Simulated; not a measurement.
Unnamed-code run on LaTl (Pm-3m, 2 atoms in the cell): self-consistent single point.

Computed with LDA (PW92), PAW files made with PBE (plane waves; the unnamed code).

```
LaTl
1.0
    3.97238     0.00000     0.00000
    0.00000     3.97238     0.00000
    0.00000     0.00000     3.97238
La Tl
1 1
Cartesian
  0.00000   0.00000   0.00000
  1.98619   1.98619   1.98619
```

Reference input (self-consistent single point, DFT, PBEsol, plane waves, PAW files made with PBE): kpoints.mp_grid.grid = 8 8 8; hamiltonian.xc = pbesol; hamiltonian.pseudopotentials = {kind: paw} (the program's default PAW files); scf.occupations.method = gaussian; scf.occupations.width = 0.1 eV. This run's input differs from it in these lines:

Unnamed-code input:
```diff
@@ -12,3 +12,3 @@
 hamiltonian:
-  xc: pbesol
+  xc: lda
   pseudopotentials: { paw: { folder: ./paw }, kind: paw }
```

The program printed (abridged):

```
SCF iter   1: F=—  HF=-17226.012538 eV  |F-HF|=—  |Δ(HF+E_count)|=         —  Δρ=3.74e-2  dr2=1.66e0  ethr=3.10e-3  ⟨swp⟩=4.1  Hψ=2351  notcnv=0
all-band conjugate gradients solve this SCF's bands
preconditioner: auto → Kerker (q_TF=auto, 2.325 Å⁻¹)
SCF iter   2: F=—  HF=-17225.530528 eV  |F-HF|=—  |Δ(HF+E_count)|=   4.82e-1  Δρ=1.61e-2  dr2=3.18e-1  ethr=3.10e-3  ⟨swp⟩=2.7  Hψ=1298  notcnv=0
SCF iter   3: F=—  HF=-17225.427551 eV  |F-HF|=—  |Δ(HF+E_count)|=   1.03e-1  Δρ=4.79e-3  dr2=2.04e-2  ethr=1.33e-3  ⟨swp⟩=2.6  Hψ=1046  notcnv=0
SCF iter   4: F=—  HF=-17225.419565 eV  |F-HF|=—  |Δ(HF+E_count)|=   7.99e-3  Δρ=8.24e-4  dr2=3.41e-4  ethr=8.50e-5  ⟨swp⟩=2.0  Hψ=1142  notcnv=0
SCF iter   5: F=—  HF=-17225.419563 eV  |F-HF|=—  |Δ(HF+E_count)|=   1.89e-6  Δρ=2.05e-4  dr2=2.85e-5  ethr=1.42e-6  ⟨swp⟩=1.9  Hψ=621  notcnv=0
SCF iter   6: F=—  HF=-17225.419567 eV  |F-HF|=—  |Δ(HF+E_count)|=   4.03e-6  Δρ=3.67e-5  dr2=1.29e-6  ethr=1.19e-7  ⟨swp⟩=2.0  Hψ=651  notcnv=0
SCF iter   7: F=-17225.419567 eV  HF=-17225.419567 eV  |F-HF|=3.99e-8  |Δ(HF+E_count)|=   1.63e-7  Δρ=9.32e-6  dr2=7.05e-8  ethr=4.17e-10  ⟨swp⟩=6.9  Hψ=3160  notcnv=0
SCF 1 converged in 7 iterations: F = -17225.419567 eV  dr2 = 7.05e-8
Free energy (F): -17225.419567 eV
Internal energy: -17225.411498 eV  (E = F + TS)
E sigma→0 (E₀):  -17225.415532 eV
Entropy (-TS):   -0.008069 eV (-4.035 meV/atom)
Fermi energy:    11.167680 eV
--- Forces (eV/Å), atoms counted from 1 ---
  atom   1  La     0.00000000     0.00000000     0.00000000
  atom   2  Tl     0.00000000    -0.00000000     0.00000000
--- Stress (GPa, compression-positive) ---
       -3.686616       0.000000       0.000000
       -0.000000      -3.686616      -0.000000
        0.000000       0.000000      -3.686616
  P = ⅓ Tr σ = -3.6866 GPa (-36.866 kbar)
  The stress holds the Pulay correction. Without it, at fixed plane waves, as pw.x and ABINIT print it: P = -3.6972 GPa
```

The run converged in 7 iterations. Against the reference run the pressure goes from -2.04 to -3.69 GPa.

The starting cell comes from a database of computed structures (which also holds hypothetical and non-ambient phases and stackings), without a prior relaxation at this level. With a pressure of about -4 GPa the cell is away from its equilibrium volume at this level. The unnamed code's pressure includes its estimate of the finite-basis (Pulay) stress.
